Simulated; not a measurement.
Cell of MoS2 on WS2 (WS2 trigonal-prismatic (1H); MoS2 trigonal-prismatic (1H); with S of the lower layer towards S of the upper; facing atoms over hollows or bridges; layers strained to one cell), with its geometry taken from a PBE+D3(BJ) run:

```yaml
crystal:
  lattice:
    - [3.15936, 0.00000, 0.00000]
    - [-1.57968, 2.73608, 0.00000]
    - [0.00000, 0.00000, 27.36000]
  atoms:
    - { symbol: S, position: [0.66667, 0.33333, 0.33160] }
    - { symbol: W, position: [0.33333, 0.66667, 0.38918] }
    - { symbol: S, position: [0.66667, 0.33333, 0.44671] }
    - { symbol: S, position: [0.33333, 0.66667, 0.55404] }
    - { symbol: Mo, position: [0.66667, 0.33333, 0.61118] }
    - { symbol: S, position: [0.33333, 0.66667, 0.66838] }
```

Computed with r2SCAN (plane waves to 500 eV, PAW). Scalar-relativistic, without spin–orbit coupling; the runs are not spin-polarised. Its k-point mesh 12×12×1, Fermi–Dirac width 0.01 eV. A dipole correction is on.

Question: Give the plane-averaged electrostatic potential energy of an electron along the normal (the smooth PAW potential), about its mean over the cell, from 5 Å under the lowest atom to 5 Å over the highest.

Answer: 
| z (Å) | V (eV) |
|---|---|
| 4.104 | 5.12 |
| 4.378 | 5.12 |
| 4.514 | 5.12 |
| 4.788 | 5.12 |
| 4.925 | 5.12 |
| 5.198 | 5.12 |
| 5.335 | 5.12 |
| 5.609 | 5.12 |
| 5.882 | 5.12 |
| 6.019 | 5.12 |
| 6.293 | 5.12 |
| 6.430 | 5.11 |
| 6.703 | 5.10 |
| 6.840 | 5.08 |
| 7.114 | 5.03 |
| 7.387 | 4.89 |
| 7.524 | 4.75 |
| 7.798 | 4.22 |
| 7.934 | 3.72 |
| 8.208 | 1.71 |
| 8.345 | -0.24 |
| 8.618 | -5.17 |
| 8.892 | -7.98 |
| 9.029 | -8.54 |
| 9.302 | -8.79 |
| 9.439 | -8.47 |
| 9.713 | -7.29 |
| 9.850 | -7.78 |
| 10.123 | -12.14 |
| 10.397 | -16.83 |
| 10.534 | -18.14 |
| 10.807 | -17.82 |
| 10.944 | -16.22 |
| 11.218 | -11.28 |
| 11.354 | -8.90 |
| 11.628 | -7.43 |
| 11.902 | -8.64 |
| 12.038 | -8.84 |
| 12.312 | -8.40 |
| 12.449 | -7.70 |
| 12.722 | -4.44 |
| 12.859 | -1.92 |
| 13.133 | 2.12 |
| 13.406 | 3.73 |
| 13.543 | 4.06 |
| 13.817 | 4.10 |
| 13.954 | 3.80 |
| 14.227 | 2.32 |
| 14.501 | -1.52 |
| 14.638 | -4.07 |
| 14.911 | -7.55 |
| 15.048 | -8.31 |
| 15.322 | -8.79 |
| 15.458 | -8.60 |
| 15.732 | -7.30 |
| 16.006 | -8.45 |
| 16.142 | -10.97 |
| 16.416 | -16.72 |
| 16.553 | -18.71 |
| 16.826 | -19.28 |
| 16.963 | -17.77 |
| 17.237 | -12.36 |
| 17.510 | -7.57 |
| 17.647 | -7.07 |
| 17.921 | -8.34 |
| 18.058 | -8.72 |
| 18.331 | -8.52 |
| 18.468 | -7.96 |
| 18.742 | -5.15 |
| 19.015 | -0.21 |
| 19.152 | 1.74 |
| 19.426 | 3.76 |
| 19.562 | 4.26 |
| 19.836 | 4.79 |
| 19.973 | 4.93 |
| 20.246 | 5.07 |
| 20.520 | 5.12 |
| 20.657 | 5.14 |
| 20.930 | 5.15 |
| 21.067 | 5.16 |
| 21.341 | 5.16 |
| 21.478 | 5.16 |
| 21.751 | 5.16 |
| 22.025 | 5.16 |
| 22.162 | 5.16 |
| 22.435 | 5.16 |
| 22.572 | 5.16 |
| 22.846 | 5.16 |
| 22.982 | 5.16 |
| 23.256 | 5.16 |
